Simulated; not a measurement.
Step 1 of the relaxation of Bi on the N site in wurtzite AlN, charge +1: positions (Å) and forces (eV/Å). Method: PBE, PAW (plane waves to 420 eV). 2×2×2 shifted k-points, spin-polarised from a moment of 1 μB. The relaxation began from the geometry relaxed at the charge before, with small random moves. Other starts of this defect can end lower.

```
96
Lattice="9.3908 0.0000 0.0000 0.0000 10.8435 0.0000 0.0000 0.0000 10.0363" Properties=species:S:1:pos:R:3:forces:R:3 pbc="T T T"
Al    -0.0119     1.8186     4.8951    0.1350    0.1968    0.6988
Al    -0.0293     4.0618     2.6936    0.9792    0.1425    0.0014
Al     1.8904     0.6651     2.7168    0.8398   -0.8075    0.3534
Al     1.6219     4.5687     5.0430   -0.0744   -0.0949   -0.1099
Bi     0.0054     1.7967     1.7182    0.0472    1.0445   -0.6685
N     -0.0289     3.7094     4.5446    0.4896   -0.1152   -0.0049
N      1.6265     0.8815     4.5536   -0.2057   -0.5014   -0.1221
N      1.6429     4.6423     1.9373   -0.7019   -0.5139   -0.2535
Al    -0.0238     1.7973     9.2812    0.5022    0.4461   -0.5755
Al     0.0038     3.7093     7.3739   -0.0728    0.1956    0.0201
Al     1.6490     0.8429     7.3730   -0.0553    0.0136   -0.3415
Al     1.5511     4.5567    10.0281    0.0121   -0.2985    0.0282
N      0.0060     1.8049     6.9636   -0.0946   -0.0411    0.2302
N     -0.0055     3.7478     9.2635    0.3718   -0.8730   -0.0245
N      1.6555     0.8158     9.2319   -0.4792    1.0832    0.6959
N      1.6190     4.5515     6.9195   -0.0296   -0.0366   -0.0191
Al     0.0052     7.2265     5.0178   -0.0214   -0.0683    0.1532
Al     0.0329     9.0411     2.4964   -0.3886   -0.0664    0.0912
Al     1.6103     6.4170     2.4999    0.0793   -0.0557    0.2771
Al     1.5774     9.8578     5.0437    0.0188    0.0388    0.1574
N      0.0027     7.2474     1.9230    0.0592   -0.1681   -0.1134
N      0.0064     9.0286     4.4089   -0.0035    0.2012   -0.0641
N      1.5768     6.3536     4.4236    0.0036    0.0545   -0.1665
N      1.6483     9.8335     1.8820   -0.1089    0.5150    0.4228
Al     0.0053     7.2418    10.0418   -0.0640    0.0185   -0.0501
Al     0.0014     9.0121     7.5454    0.0350   -0.1802    0.0329
Al     1.5778     6.3389     7.5485    0.0319    0.1093   -0.2298
Al     1.5713     9.9732     9.9947    0.2377   -0.8927    0.0484
N     -0.0019     7.2105     6.9345    0.0903    0.0811    0.0326
N     -0.0011     9.0522     9.4614   -0.1591    0.1909   -0.0349
N      1.5744     6.3414     9.4452   -0.0820    0.2382    0.0866
N      1.5723     9.8591     6.9184   -0.0500    0.2468   -0.1106
Al     3.1735     1.8282     5.0460    0.2730    0.3332    0.0974
Al     3.1392     3.5815     2.4810   -0.2210    0.5693    0.5707
Al     4.6981     0.8862     2.4982    0.4115   -0.5034    0.3036
Al     4.6993     4.5048     5.0135   -0.0824    0.0895    0.1250
N      3.2074     1.7584     1.9349   -1.3195    0.4247   -0.4962
N      3.1288     3.6144     4.4068    0.0468   -0.2274   -0.1101
N      4.6981     0.8838     4.4124   -0.0312    0.1592   -0.2179
N      4.6952     4.4778     1.9163    0.1373    0.0117   -0.0183
Al     3.0859     1.8072    10.0339    0.6525   -0.5216   -0.5479
Al     3.1411     3.6227     7.5482    0.0077   -0.0523   -0.0772
Al     4.6927     0.9061     7.5524    0.0793   -0.0185    0.0537
Al     4.6938     4.4952    10.0564    0.1791    0.1811   -0.2085
N      3.1717     1.8324     6.9183   -0.0343   -0.0038   -0.0028
N      3.1189     3.6089     9.4662   -0.2036   -0.0052    0.1209
N      4.6927     0.8999     9.4480    0.0463    0.2974    0.3383
N      4.6933     4.5121     6.9321    0.0413   -0.0919    0.0582
Al     3.1504     7.2238     5.0379    0.0178   -0.1682    0.0123
Al     3.1874     8.9676     2.5056    0.2421   -0.1370   -0.0038
Al     4.6967     6.2672     2.5061    0.0089    0.1327    0.2202
Al     4.7002     9.9386     5.0262   -0.0705   -0.1291    0.2100
N      3.1914     7.2107     1.9017   -0.1688    0.0966   -0.0058
N      3.1573     9.0107     4.4188   -0.1648    0.2932   -0.1484
N      4.6976     6.3075     4.4320    0.0133   -0.0542   -0.2129
N      4.7022     9.9322     1.9134   -0.0280    0.1428    0.0330
Al     3.1427     7.2201    10.0369    0.1662    0.0967   -0.1901
Al     3.1464     9.0223     7.5393    0.1571   -0.1586    0.0848
Al     4.6944     6.3045     7.5369    0.0204    0.1209   -0.1052
Al     4.6944     9.9345    10.0275   -0.0756    0.0594   -0.1152
N      3.1498     7.2275     6.9367   -0.1267   -0.0520    0.0712
N      3.1380     9.0214     9.4417   -0.0261    0.0624    0.0311
N      4.6998     6.3013     9.4348   -0.0510   -0.0965    0.2072
N      4.7001     9.9485     6.9393   -0.0417    0.0208   -0.1065
Al     6.2209     1.8256     5.0424   -0.3404    0.3108    0.1333
Al     6.2822     3.6348     2.5065   -0.3341   -0.1520    0.1247
Al     7.4969     0.6519     2.6786   -0.9317   -0.2706    0.8598
Al     7.7673     4.5654     5.0430   -0.1818    0.1500    0.2155
N      6.1875     1.8201     1.9053    1.1427   -0.4240    0.1387
N      6.2660     3.6069     4.4114   -0.0947    0.0466   -0.0755
N      7.7590     0.8843     4.5604    0.2172   -0.6329   -0.6268
N      7.7776     4.6144     1.9311    0.0989    0.2922   -0.5232
Al     6.3140     1.8036    10.0223   -1.1944    0.0296   -0.2727
Al     6.2518     3.6231     7.5513   -0.0811   -0.0262   -0.0890
Al     7.7479     0.8509     7.3716   -0.1253   -0.0390   -0.2277
Al     7.8571     4.5326     9.9921   -0.3919    0.1548    0.3497
N      6.2172     1.8362     6.9135    0.0554   -0.0747    0.0741
N      6.2783     3.6077     9.4659    0.0242    0.0825   -0.0346
N      7.7236     0.8710     9.2582    0.5409   -0.2649   -0.0142
N      7.7694     4.5543     6.9231    0.1145   -0.1130   -0.0722
Al     6.2416     7.2240     5.0370   -0.0160   -0.0940    0.0079
Al     6.1992     8.9645     2.5121    0.0664   -0.1480    0.0726
Al     7.7857     6.4123     2.5054    0.0056    0.0796    0.0700
Al     7.8121     9.8605     5.0446    0.1197    0.0321   -0.0303
N      6.2125     7.2139     1.9003    0.0329   -0.1657   -0.0118
N      6.2354     9.0159     4.4238    0.1296    0.1167   -0.0819
N      7.8174     6.3586     4.4223   -0.0215   -0.0779   -0.1497
N      7.7668     9.8230     1.9462   -0.0461    0.2086   -0.5912
Al     6.2543     7.2184    10.0294   -0.0530   -0.0096   -0.0520
Al     6.2474     9.0180     7.5377   -0.1377   -0.1189    0.0716
Al     7.8169     6.3381     7.5379   -0.0646    0.1061    0.0034
Al     7.7967     9.9713     9.9970    0.2087   -0.5761    0.3180
N      6.2434     7.2229     6.9353    0.0971    0.0153    0.1073
N      6.2533     9.0233     9.4471   -0.0126    0.0719   -0.0762
N      7.8302     6.3397     9.4470   -0.0069    0.1667    0.0146
N      7.8250     9.8597     6.9223   -0.0173    0.3489   -0.0446
```

The cell's energy here lies 0.53 eV above the relaxed end, reached after 10 steps.
